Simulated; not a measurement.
**LaCl3 (P6₃/m, No. 176; structure not from a measured cell): properties by level of theory**

| level (code) | equilibrium lattice constant a (Å) | c axis length (Å) | enthalpy of formation (eV/atom) |
|---|---|---|---|
| PBE | 7.606 | 4.378 | -2.461 |
| PBE-D3(BJ) | 7.445 | 4.359 | -2.595 |
| PBE-D4 | 7.460 | 4.363 | -2.610 |
| r²SCAN+rVV10 | 7.462 | 4.369 | -2.870 |

Caveats: the relaxation could not lower the start's symmetry, so the cell can be a saddle point above a distorted one (PBE, PBE-D3(BJ), PBE-D4, r²SCAN+rVV10). The program's density-functional and Hartree–Fock values are scalar-relativistic unless marked +SOC, with PAW data made under PBE.

Computed values are for the static lattice.

The program is a code for electronic structure.
